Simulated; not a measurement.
Consider the adsorption energy of NO on slab B, per molecule. Reaction: cell B + NO (gas) → cell A. A negative value means that the right-hand side lies lower.

Cell A: a slab of Pt (fcc, Fm-3m) cut along (111), 28 atoms, hexagonal cell of 5.62 Å (27.3 Å²), symmetry Cm within 0.02 Å, 14.4 Å thick under 16 Å of vacuum, in-plane vectors held at the crystal's; planes from bottom to top: Pt4 × 6 | N | NO2, its two faces unlike (dipole correction applied); added, foreign or displaced atoms, above the top plane: NO bound through N to 3 Pt at 2.08 Å; NO bound through N to 1 Pt at 1.96 Å; against B it holds NO more, on a cell with four atoms a plane; spin state with PBE: run without spin, k-point mesh 10×10×1.
```yaml
crystal:
  lattice:
    - [5.61701, 0.00000, 0.00000]
    - [2.80850, 4.86447, 0.00000]
    - [0.00000, 0.00000, 30.21648]
  atoms:
    - { symbol: Pt, position: [0.16678, 0.16638, 0.26374] }
    - { symbol: Pt, position: [0.66668, 0.16668, 0.26400] }
    - { symbol: Pt, position: [0.16690, 0.66690, 0.26372] }
    - { symbol: Pt, position: [0.66638, 0.66678, 0.26374] }
    - { symbol: Pt, position: [0.83317, 0.33317, 0.34021] }
    - { symbol: Pt, position: [0.33321, 0.33321, 0.34018] }
    - { symbol: Pt, position: [0.83321, 0.83321, 0.34018] }
    - { symbol: Pt, position: [0.33322, 0.83322, 0.34033] }
    - { symbol: Pt, position: [0.00005, 0.99954, 0.41583] }
    - { symbol: Pt, position: [0.49941, 0.99941, 0.41585] }
    - { symbol: Pt, position: [0.99977, 0.49977, 0.41518] }
    - { symbol: Pt, position: [0.49954, 0.50005, 0.41583] }
    - { symbol: Pt, position: [0.16623, 0.16636, 0.49133] }
    - { symbol: Pt, position: [0.66586, 0.16586, 0.49099] }
    - { symbol: Pt, position: [0.16660, 0.66660, 0.49135] }
    - { symbol: Pt, position: [0.66636, 0.66623, 0.49133] }
    - { symbol: Pt, position: [0.83411, 0.33411, 0.56681] }
    - { symbol: Pt, position: [0.33028, 0.33533, 0.56731] }
    - { symbol: Pt, position: [0.83533, 0.83028, 0.56731] }
    - { symbol: Pt, position: [0.33436, 0.83436, 0.56883] }
    - { symbol: Pt, position: [0.01107, 0.99903, 0.64436] }
    - { symbol: Pt, position: [0.49901, 0.99901, 0.64510] }
    - { symbol: Pt, position: [0.00524, 0.50524, 0.65008] }
    - { symbol: Pt, position: [0.49903, 0.51107, 0.64436] }
    - { symbol: N, position: [0.67170, 0.17170, 0.68613] }
    - { symbol: O, position: [0.67355, 0.17355, 0.72619] }
    - { symbol: N, position: [0.99018, 0.49018, 0.71461] }
    - { symbol: O, position: [0.08104, 0.58104, 0.73966] }
```

Cell B: a slab of Pt (fcc, Fm-3m) cut along (111), 26 atoms, hexagonal cell of 5.62 Å (27.3 Å²), symmetry P3m1 within 0.02 Å, 14.0 Å thick under 16 Å of vacuum, in-plane vectors held at the crystal's; planes from bottom to top: Pt4 × 6 | N | O, its two faces unlike (dipole correction applied); added, foreign or displaced atoms, above the top plane: NO bound through N to 3 Pt at 2.09 Å; spin state with PBE: run without spin, k-point mesh 10×10×1.
```
Pt24NO
1.0
    5.61701     0.00000     0.00000
    2.80850     4.86447     0.00000
    0.00000     0.00000    29.93793
Pt N O
24 1 1
Direct
  0.16662   0.16677   0.26649
  0.66667   0.16667   0.26682
  0.16662   0.66662   0.26649
  0.66677   0.66662   0.26649
  0.83337   0.33337   0.34374
  0.33327   0.33337   0.34374
  0.83337   0.83327   0.34374
  0.33333   0.83333   0.34366
  0.99985   0.00008   0.42004
  0.50008   0.00008   0.42004
  0.00000   0.50000   0.41937
  0.50008   0.49985   0.42004
  0.16709   0.16582   0.49602
  0.66667   0.16667   0.49650
  0.16709   0.66709   0.49602
  0.66582   0.66709   0.49602
  0.83291   0.33291   0.57222
  0.33418   0.33291   0.57222
  0.83291   0.83418   0.57222
  0.33333   0.83333   0.57545
  0.00729   0.99636   0.65294
  0.49636   0.99636   0.65294
  0.00000   0.50000   0.64756
  0.49636   0.50729   0.65294
  0.66667   0.16667   0.69524
  0.66667   0.16667   0.73539
```

Reference: an isolated NO molecule (doublet) in a box of 11 × 11 × 13 Å.

Plane-wave PAW calculations with the program, its PAW set soft_1, cutoff 420 eV, 500 eV for r2SCAN. The structures are at rest with PBE, within the held lattices; other levels are single points on them. Neutral cells; Fermi-Dirac smearing of at most 0.10 eV in the solids, energies taken to zero width. The lattices are those relaxed with PBE, so at other levels the solids can be strained, which adds to the spread. Larger cells are relaxed from a start prepared with the learned potential CHGNet till forces fall under 0.03 eV/Å, which some starts already meet. A dispersion term (D3(BJ), or D4 for r2SCAN) was computed beside these levels and is taken off wherever the name lacks it. Space groups of crystals are read within 0.01 Å. No zero-point or thermal terms. No structure search was made; lower ones may exist. The runs are scalar-relativistic, without spin-orbit coupling. Values are for these cell sizes. Cell A has symmetry Cm within 0.02 Å and got no random move, so less symmetric positions, which may lie lower, weren't tried. Cell B has symmetry P3m1 within 0.02 Å and got no random move, so less symmetric positions, which may lie lower, weren't tried.

Question: What value does PBE give?

Answer: -1.36 eV, for cell B + NO (gas) → cell A.

Question: How does the value move with the functional?

Answer: 
```csv
Level,value (eV),less PBE
r2SCAN,-1.45,-0.09
```

The levels shown span 0.09 eV, from r2SCAN (-1.45) to PBE (-1.36).
